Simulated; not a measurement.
Consider Au in the fcc (Cu type) structure (space group Fm-3m, No. 225; a = 4.1579 Å; relaxed with 0.1 eV smearing). Axes: x, y, z lie along the cube axes.

Method: PBE/PAW, no spin-orbit coupling, earlier PAW set.

For the base:

The shortest interatomic distance is 2.940 Å and the pressure comes out as 0.0 GPa.

Modification: uniaxial strain ε_xx = −3.72 %, all other strain components held at zero; the atoms relax in the strained cell.

Problem. How does this affect the energy relative to the base, shortest interatomic distance and pressure?

Solution. The energy rises by 13 meV/atom; the shortest interatomic distance shrinks by 0.054 Å (2.940 Å → 2.886 Å); the pressure (mean of the normal stresses, compression positive) goes from zero to 6.0 GPa.

No phonon test of stability was made.
